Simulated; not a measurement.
Starting structure for As on a O site (surface) in a 2x1 cell of the 1x1 (100) surface of monoclinic ZrO2 (cut with top plane 2 O).

Host crystal: monoclinic ZrO2, with a band gap (PBE, scalar-relativistic without spin-orbit coupling).

```xyz
48
Lattice="10.4835 0.0000 0.0000 0.0000 5.3788 0.0000 0.0000 0.0000 29.0000" Properties=species:S:1:pos:R:3 pbc="T T T"
O      1.0287     4.6930     9.7952
O      6.2704     4.6930     9.7952
O      1.5922     2.0036     9.7952
O      6.8340     2.0036     9.7952
Zr     0.3851     0.8845    10.8571
Zr     5.6269     0.8845    10.8571
Zr     2.2357     3.5739    10.8571
Zr     7.4775     3.5739    10.8571
O      3.8845     4.8514    11.6201
O      9.1263     4.8514    11.6201
O      3.9781     2.1620    11.6201
O      9.2199     2.1620    11.6201
O      1.2717     2.3532    12.3069
O      6.5134     2.3532    12.3069
O      1.3492     5.0426    12.3069
O      6.5910     5.0426    12.3069
Zr     2.9062     0.9371    13.0821
Zr     8.1480     0.9371    13.0821
Zr     4.9565     3.6265    13.0821
Zr    10.1982     3.6265    13.0821
O      3.4997     2.6974    14.1411
O      8.7415     2.6974    14.1411
O      4.3629     5.3869    14.1411
O      9.6047     5.3869    14.1411
O      0.8788     3.6274    14.8589
O      6.1206     3.6274    14.8589
O      1.7420     0.9380    14.8589
O      6.9838     0.9380    14.8589
Zr     0.2853     0.0089    15.9179
Zr     5.5271     0.0089    15.9179
Zr     2.3356     2.6983    15.9179
Zr     7.5774     2.6983    15.9179
O      3.8926     3.9717    16.6931
O      9.1343     3.9717    16.6931
O      3.9701     1.2823    16.6931
O      9.2119     1.2823    16.6931
O      1.2636     1.4734    17.3799
O      6.5054     1.4734    17.3799
O      1.3573     4.1628    17.3799
O      6.5990     4.1628    17.3799
Zr     3.0060     0.0615    18.1429
Zr     8.2478     0.0615    18.1429
Zr     4.8566     2.7509    18.1429
Zr    10.0984     2.7509    18.1429
As     3.6495     1.6319    19.2048
O      8.8913     1.6319    19.2048
O      4.2131     4.3213    19.2048
O      9.4549     4.3213    19.2048
```

Method: PBE (plane waves to 420 eV, PAW).

Set-up: 48 atoms, 9.4 Å thick at the start (thin: gaps and levels are the slab's own); mesh 2x4x1; 0.01 eV smearing; dipole correction on; 4 atoms held, the rest relaxed; no symmetry held; spin-polarised, no spin-orbit, no U. Held atoms (counted from 1): 1, 2, 3, 4.

Problem. Which atoms move most when this structure relaxes, how far, and what energy is gained?

Solution. the energy falls by 8.80 eV. The run ends with a moment of 0.5 μB a cell. This fraction comes from filling the two spins differently at different points of the coarse k-mesh: with an odd number of electrons, an insulating state would have an odd whole number of μB. The spin state may thus not be the ground state, and the energies hold for this run's state. Moves over a fifth of the largest (Å, atoms counted from 1):

| atom | Δx | Δy | Δz |
|---|---|---|---|
| As45 | 0.14 | -0.08 | 0.92 |

Path of the relaxation:

| step | E − E_final (eV) | largest force component (eV/Å) |
|---|---|---|
| 1 | 8.799 | 20.605 |
| 2 | 2.864 | 9.563 |
| 4 | 0.337 | 2.049 |
| 5 | 0.068 | 0.452 |
| 6 | 0.016 | 0.142 |
| 7 | 0.008 | 0.116 |
| 9 | 0.001 | 0.048 |
| 10 | 0.000 | 0.016 |
